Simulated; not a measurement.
Take Nb in the bcc (W type) structure (space group Im-3m, No. 229; a = 3.303 Å) as the base.

Structures relaxed with r2SCAN/PAW, no spin-orbit coupling.

Base:

Simulated powder pattern, Cu Kα1, λ = 1.54056 Å (kinematic, ideal powder, no thermal factors, no anomalous dispersion; the 10 strongest lines at most, above 2 %, up to 2θ = 90°):

| 2θ (°) | I/Imax (%) | hkl |
|---|---|---|
| 38.52 | 100 | (110) |
| 55.61 | 17 | (200) |
| 69.68 | 33 | (211) |
| 82.55 | 11 | (220) |

Modification: Y takes the place of Nb on all its sites; the structure is relaxed again.

Predict the new powder pattern.


Simulated powder pattern, Cu Kα1, λ = 1.54056 Å (kinematic, ideal powder, no thermal factors, no anomalous dispersion; the 10 strongest lines at most, above 2 %, up to 2θ = 90°):

| 2θ (°) | I/Imax (%) | hkl |
|---|---|---|
| 31.08 | 100 | (110) |
| 44.53 | 18 | (200) |
| 55.29 | 38 | (211) |
| 64.79 | 12 | (220) |
| 73.60 | 16 | (310) |
| 82.02 | 4.1 | (222) |

The indices refer to each structure's own conventional cell; one index is shown for lines that coincide.

Stability against distortions was not tested. Bcc Y is the high-temperature form of yttrium, which is hcp at room temperature; the cell here is relaxed without thermal expansion. The final runs are not spin-polarised. Y has a high density of states at the Fermi level and may be magnetic at this level.
